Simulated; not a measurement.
Starting geometry of a relaxation of a model of amorphous C₁₂₈, as a machine-learned potential (CHGNet) and a short ab initio anneal left it, thermal displacements included (the thermostat lags, so the frame can be far hotter than the set 300 K). It is a model cell: composition and starting density were chosen by hand, and all elements were melted together.

```xyz
128
Lattice="10.4424 0.0000 0.0000 0.0000 10.4424 0.0000 0.0000 0.0000 10.4424" Properties=species:S:1:pos:R:3 pbc="T T T"
C      7.2277     6.0508     6.4337
C      6.8802     0.7060     1.9531
C      2.5487     1.0861     6.0468
C      8.1882     9.6092     6.3847
C      4.5188     4.3754     8.0315
C      0.1362     4.7699     9.6157
C      0.4221     0.9247     3.0300
C      1.8422     7.1175     9.6306
C      0.4952     7.6090     9.1295
C      5.1741     7.5629    10.2169
C      9.2349     0.2062     6.3403
C      5.0299     8.8502     9.7057
C      0.5283     1.4606     7.1275
C      1.5832     2.1082     8.1083
C      8.4513     8.3318     8.6214
C     10.3003     4.6911     2.5601
C      6.8048     1.1728     7.7016
C      2.9678     2.9068     2.7933
C      3.0920     8.0353     4.9997
C      8.2713     5.1811     0.1900
C      2.0839     5.0290     8.1100
C      8.9483     7.4912     3.0240
C      8.0054     6.7967     2.2307
C      4.2252     0.8349     3.1046
C      0.7613     9.3324     0.5929
C      3.6668     0.8715     5.6931
C      3.7646     6.5962     8.0831
C      8.4515     0.7502     1.8351
C      2.5577     0.8368     1.4514
C      0.8027     5.2010     0.2051
C      6.0406     2.3307     7.0416
C      5.8687     9.8643     6.1254
C      2.6541     4.0369     3.5445
C      1.6165     4.9803     5.7969
C     10.3439     4.1556     7.4096
C      9.4447     0.6182     2.7098
C      9.2075     0.9988     8.7986
C      6.6501     3.0261     5.8880
C      8.3400     6.5573     0.9146
C      6.1731    10.3293     7.5126
C      4.7569     0.0838     5.3966
C     10.2542     7.7986     2.4335
C      0.7730     4.6774     8.4179
C      9.5297     7.7036     9.2941
C      0.3051     4.5998     6.1564
C      1.2065     0.6937     1.7917
C      1.2007     1.3730     5.8993
C      4.6430     2.9268     4.4223
C      8.7353     1.5628     0.6624
C      4.2168     4.3568     1.3275
C      7.9161     1.4073     8.7965
C      6.6167     6.3378     3.9627
C      6.9136     3.0741     3.2723
C      7.5710    10.0410     4.1901
C      9.2002     4.8412     9.4846
C      3.2365     1.9911     0.6759
C      2.9275     4.2994     6.1585
C      8.7103     8.5831     7.2291
C      0.9161     7.7856     3.3468
C      9.8644     7.8324     5.2720
C      6.5253     0.1517     3.2180
C      4.5880     7.3519     3.2460
C      5.1004     0.9058     0.2429
C      8.0429     5.0312     7.0227
C      5.8393     6.3599     6.6097
C      4.8741     5.8071     7.5643
C      0.2696     4.5613     3.8497
C      5.3625     6.6617     4.3465
C      9.8053     7.9083     6.8328
C      3.4078     7.7638     7.3429
C      4.0597     7.2424     0.5281
C      7.1548     9.4341     5.4590
C      2.7787     2.3737     8.3779
C      3.4045     0.1462     2.3758
C      8.1636     3.4943     3.4240
C      5.9588     5.8073     1.5748
C      3.0886    10.0130     0.9012
C      7.7965     3.7934     5.9797
C      4.4104     6.7347     1.8987
C      1.7724     8.1454     5.5504
C      0.2913     0.2827     0.5419
C      2.6646     7.9051     0.1698
C      4.1779     2.2295     8.7365
C      0.7151     7.8905     7.5258
C      4.9414     3.0859     7.9136
C      5.0631     6.9468     5.6656
C      6.7084     3.5095     1.7757
C      4.4221     9.9830     0.1820
C      8.8972     7.3451     4.4409
C      2.0595     5.8594     2.1021
C      7.5688     1.5282    10.2171
C      0.5028     1.2773     4.7039
C      7.8666     4.1681     1.4568
C      9.6089     0.7030     5.0291
C      7.8047     6.6492     4.8878
C      3.9697     7.6918     5.9717
C      5.5257     4.3412     1.5817
C     10.1629     8.3100     1.1374
C      2.6442     6.1372     8.7490
C      1.6166     4.6699     4.3077
C      6.0976     2.9181     4.4227
C      8.8963     0.2692     3.9156
C      8.6229     3.7775     4.8828
C      6.8936     6.0584     2.7158
C      3.0411     4.3267     7.4518
C      9.7518     0.8092     7.4952
C      8.9090     4.1444     2.4276
C      3.9489     2.2395     3.3481
C      2.0188     8.9899     0.8431
C      3.2851     5.6184     1.4770
C      2.1028     7.1355     2.8520
C      6.0605     9.1224     8.5969
C      1.8407     7.9858     6.8715
C      8.9018     4.8528     8.0732
C      6.4383     1.3529     0.5272
C      7.0583     8.2142     9.0686
C      9.8037     0.9892    10.1776
C      4.1076     1.7835    10.0322
C      3.3403     3.0249     1.4513
C      9.8624     4.4837     4.9455
C      3.5485     3.8708     4.8828
C      3.2475     7.5691     3.7011
C      5.2838     0.1651     3.8909
C      7.0072     6.0732     0.1412
C      9.2656     7.5946     0.2641
C      0.6997     7.8126     4.7052
C      0.8125     5.1319     1.5295
C      6.3958     7.1187     9.7665
```

Calculation: PBE-D3(BJ), scalar-relativistic without spin-orbit coupling (plane waves to 420 eV, PAW). Sampling: one k-point at (1/4, 1/4, 1/4); Fermi-Dirac width 0.05 eV; no spin polarisation. One k-point is coarse where levels lie close to the Fermi energy, as here: forces can move by some tenths of an eV/Å on a denser mesh. The cell may change its volume and shape.

Bonds are counted up to C-C 1.76 Å.

Problem. What does the relaxation do?

Solution. The energy falls by 279 meV/atom in 20 steps, and the largest force component goes from 8.42 to 0.026 eV/Å. Self-consistency was reached. The volume changes by +1.8 %, to 1159.7 Å³ (the energy change holds a step of up to some meV/atom where a fresh plane-wave basis is taken at the new cell). Stress components of up to 0.1 GPa stay. Mean coordination at one set of cut-offs (metal atoms count anions alone where O, N, F or Cl are present): C 2.98 to 3.05. A later run seeded with moments kept them and lay lower, so this end isn't the lowest state found.

Problem. Which 6 atoms move most, and how (Å, apart from the cell's own change and a common shift)?

Solution. 
```csv
atom,dx,dy,dz
C3,0.14,-0.36,-0.52
C47,0.20,-0.38,-0.34
C30,-0.11,0.53,0.02
C26,0.17,-0.49,-0.08
C92,0.03,-0.43,-0.27
C14,0.22,-0.33,-0.28
```
